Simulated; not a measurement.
Base system: a 16-atom supercell of Ge in the diamond structure (space group Fd-3m, No. 227) at its relaxed geometry.

```
CELL_PARAMETERS angstrom
      0.00000     5.76221     5.76221
      5.76221     0.00000     5.76221
      5.76221     5.76221     0.00000
ATOMIC_POSITIONS crystal
  Ge 0.25000 0.25000 0.25000
  Ge 0.25000 0.25000 0.75000
  Ge 0.25000 0.75000 0.25000
  Ge 0.25000 0.75000 0.75000
  Ge 0.75000 0.25000 0.25000
  Ge 0.75000 0.25000 0.75000
  Ge 0.75000 0.75000 0.25000
  Ge 0.75000 0.75000 0.75000
  Ge 0.37500 0.37500 0.37500
  Ge 0.37500 0.37500 0.87500
  Ge 0.37500 0.87500 0.37500
  Ge 0.37500 0.87500 0.87500
  Ge 0.87500 0.37500 0.37500
  Ge 0.87500 0.37500 0.87500
  Ge 0.87500 0.87500 0.37500
  Ge 0.87500 0.87500 0.87500
```

All numbers come from DFT with PBE, PAW potentials and a 420 eV plane-wave cutoff, without spin-orbit coupling, earlier PAW set.

Base values:

- Mean distance from the defect site to its nearest host atoms: 2.50 Å
- Pressure: 0.0 GPa

The change: one Ge atom is removed, atoms relaxed at fixed cell, starting from a slightly rattled geometry.

Q: Estimate the effect on the mean distance from the defect site to its nearest host atoms.

A: The mean distance from the defect site to its nearest host atoms shrinks by 0.073 Å, from 2.50 Å to 2.42 Å.

Q: Predict the new pressure.

A: The pressure goes from zero to -1.2 GPa.

In so small a cell the defect repeats every few ångströms: this is an ordered compound, not a dilute defect. The defect cell is not spin-polarised.
